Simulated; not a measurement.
Surface: C(111) 1x1 surface, 12 top atoms, 3 bilayers, bottom bilayer H-capped and fixed, every top atom capped by H; cell 7.5 x 8.7 Å; about 5 Å thick over the host's atoms, 36 atoms held. All values below come from PBE-D3(BJ) (plane waves to 420 eV, PAW). Sampling: 2x1x1 k points. The slab states were run without spin polarisation. No spin-orbit coupling. Slab thickness, cell and mesh are as stated and are not converged limits. No zero-point or entropy terms are included. Each state was relaxed from one prepared geometry.

One HBr a cell is brought to C(111):H. Relaxed result near the molecule:

| atom | x (Å) | y (Å) | z (Å) |
|---|---|---|---|
| H(15) | 1.259 | 2.174 | 7.819 |
| C(16) | 0.000 | 4.353 | 6.703 |
| H(30) | -0.011 | 4.347 | 7.816 |
| H(31) | 1.261 | 6.540 | 7.817 |
| H(62) | 2.524 | 4.351 | 7.817 |
| H(95) | -1.257 | 6.532 | 7.819 |
| Br(p0) | 1.324 | 5.121 | 10.694 |
| H(p1) | 0.731 | 4.770 | 9.430 |

What is the adsorption energy against the free HBr and the slab before, and how much of it is dispersion?

-0.18 eV (negative: bound); the D3 term gives -0.17 eV of it. Its closest contacts to the rest of the cell: H(p1)...H(30) 1.83 Å, H(p1)...H(62) 2.45 Å, H(p1)...H(31) 2.45 Å.
